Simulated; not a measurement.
Results of HSE06 (plane waves, PAW) for SiF4 (I-43m, No. 217, 5 atoms in the cell).

Input file:

Input:
```yaml
crystal:
  lattice:
    - [-2.846812598, 2.846812598, 2.846812598]
    - [2.846812598, -2.846812598, 2.846812598]
    - [2.846812598, 2.846812598, -2.846812598]
  atoms:
    - { symbol: Si, position: [0.0, 0.0, 0.0] }
    - { symbol: F, position: [0.683879134, 0.683879134, 0.683879134] }
    - { symbol: F, position: [0.0, 0.0, 0.316120866] }
    - { symbol: F, position: [0.0, 0.316120866, 0.0] }
    - { symbol: F, position: [0.316120866, 0.0, 0.0] }
basis:
  ecutwfc: 460
  ecutrho_ratio: 4
  xc_grid: 2
kpoints:
  mp_grid: { grid: [6, 6, 6] }
hamiltonian:
  xc: hse06
  dispersion: none
  pseudopotentials: { kind: paw }
scf:
  occupations: { method: fermi_dirac, width: 0.01 }
  convergence: { dr2_threshold: 0.0000000005 }
output:
  forces: true
  stress: true
  eigenvalues: true
```

From the output:

```
WARN output.stress: scf.exx.energy_threshold = 1e-6 eV is looser than the 5e-8 eV advised for a stress under a hybrid functional (1e-8 eV for each atom of the …
Crystal: 5 atoms, lattice volume = 92.286 Å³
Basis set: ecut = 460 eV, 2093 PW (Γ), exchange–correlation on 72×72×72 points (8 copies of the dense FFT grid, shifted against one another)
Bands: 21, of which v1, the nominal top of the filled ones, is band 16 counted from 1 (15 counted from 0)
Symmetry: 24 space group operations
Space group: I-43m (ITA 217), of the structure as read, at distance tolerance 4.5e-5 Å
k-points: 16 of 216 (time reversal used)
SCF iter   1: F=—  HF=-3873.931389 eV  |F-HF|=—  |Δ(HF+E_count)|=         —  Δρ=1.21e-3  dr2=1.33e-3
SCF iter   2: F=-3873.931107 eV  HF=-3873.931049 eV  |F-HF|=5.73e-5  |Δ(HF+E_count)|=   3.40e-4  Δρ=5.41e-4  dr2=1.04e-4
Crystal: 5 atoms, lattice volume = 92.286 Å³
Initial density: handed on by an earlier stage of this run
  ...
Crystal: 5 atoms, lattice volume = 92.286 Å³
SCF iter   3: F=—  HF=-3873.882038 eV  |F-HF|=—  |Δ(HF+E_count)|=   2.44e-7  Δρ=3.33e-6  dr2=8.48e-9
SCF iter   4: F=-3873.882038 eV  HF=-3873.882038 eV  |F-HF|=6.09e-11  |Δ(HF+E_count)|=   2.81e-9  Δρ=6.04e-7  dr2=1.75e-10
SCF 3 converged in 4 iterations: F = -3873.882038 eV  dr2 = 1.75e-10
Free energy (F): -3873.882038 eV
Internal energy: -3873.882038 eV  (E = F + TS)
E sigma→0 (E₀):  -3873.882038 eV
Fermi energy:    -0.891293 eV
--- Forces (eV/Å), atoms counted from 1 ---
  atom   1  Si    -0.00000000    -0.00000000     0.00000000
  atom   2  F     -0.00132373    -0.00132373    -0.00132373
  atom   3  F      0.00132373     0.00132373    -0.00132373
  atom   4  F      0.00132373    -0.00132373     0.00132373
  atom   5  F     -0.00132373     0.00132373     0.00132373
--- Stress (GPa, compression-positive) ---
        0.019302      -0.000000      -0.000000
       -0.000000       0.019302      -0.000000
       -0.000000      -0.000000       0.019302
  P = ⅓ Tr σ = 0.0193 GPa (0.193 kbar)
```

The PAW data were made under PBE.

The result took very roughly 2.8 core-minutes.
